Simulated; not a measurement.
Start from Re in the hcp (Mg type) structure (space group P6_3/mmc, No. 194; a = 2.776 Å, c = 4.481 Å; relaxed with 0.1 eV smearing). Axes: x lies along a and z along c of the hexagonal cell.

Method: PBE (plane waves to 420 eV, PAW, no spin-orbit coupling).

For the base:

Band gap: zero
Shortest interatomic distance: 2.755 Å

Modification: uniaxial strain ε_xx = −0.50 %, all other strain components held at zero; the atoms relax in the strained cell.

Q: Predict the new energy relative to the base, stress, band gap and shortest interatomic distance.

A: The energy rises by 0.7 meV/atom; the stress (xx, yy, zz, yz, xz, xy; compression positive) comes out as (3.1, 1.4, 1.1, 0.0, 0.0, 0.0) GPa; the band gap remains zero; the shortest interatomic distance falls by 0.0024 Å, from 2.755 Å to 2.752 Å.

No phonon test of stability was made. The final runs are not spin-polarised.

The program is an electronic-structure code.
